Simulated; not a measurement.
# CuNi$_{3}$N in the anti-perovskite structure (space group Pm-3m, No. 221; non-magnetic; a cell from a computed database, its experimental status unchecked)

```
CuNi3N
1.0
    3.68430     0.00000     0.00000
    0.00000     3.68430     0.00000
    0.00000     0.00000     3.68430
Cu Ni N
1 3 1
Direct
  0.00000   0.00000   0.00000
  0.00000   0.50000   0.50000
  0.50000   0.00000   0.50000
  0.50000   0.50000   0.00000
  0.50000   0.50000   0.50000
```

All numbers come from plane-wave PAW DFT at the PBEsol level (unnamed code 420 eV), spin-orbit coupling left out. Settings: 13×13×13 k-points, 0.05 eV Fermi–Dirac smearing.

| Property | Value |
|---|---|
| Volume per atom | 10.00 Å³ |
| Density | 8.42 g/cm³ |
| Band gap | zero |
| Total energy | -4876.497 eV/atom (σ→0; compares only within this code and set-up) |

Stability against distortions was not tested. Starting moments died away, wholly or in part, for the base; another magnetic solution may exist. The final runs are not spin-polarised.
